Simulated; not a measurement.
# How the smallest direct gap on the k points sampled of Ga2O3 (model structure, started from the Al2S3 type, Cc, No. 9, 10 atoms in the cell) moves with the method

No measured value is used here.

| level (code) | value (eV) | cell (Å³/atom) |
|---|---|---|
| LDA | 2.68 | 12.91 |
| PBEsol | (withheld) | 13.35 |
| r²SCAN | 2.85 | 13.95 |
| r²SCAN+rVV10 | 3.17 | 13.10 |
| HSE06 | 4.33 | 13.35 |

Q: Some entries are withheld; supply them.

A: 
- PBEsol, value (eV): 2.52

At these levels the smallest gap is indirect and lower: LDA 2.56, PBEsol 2.42, r²SCAN+rVV10 3.04, HSE06 4.16 eV. Computed values are for a static lattice. Spin–orbit coupling is included only where a level's name says +SOC; with heavier elements it mostly lowers gaps and can invert bands.  Values are at the level's own relaxed cell; HSE06 at the PBEsol cell. Under r²SCAN the structure relaxed to a clearly different geometry (cell shape and atom positions) from that at the other levels, so its larger cell and its gap don't show the effect of the functional alone. Cutoffs and k meshes differ between the levels. The program's density-functional and Hartree–Fock values are scalar-relativistic unless marked +SOC, with PAW data made under PBE.

A model structure was made by putting elements into a prototype or built by hand; it is no filed structure, need not be a known phase, and can be a saddle point held by its symmetry.
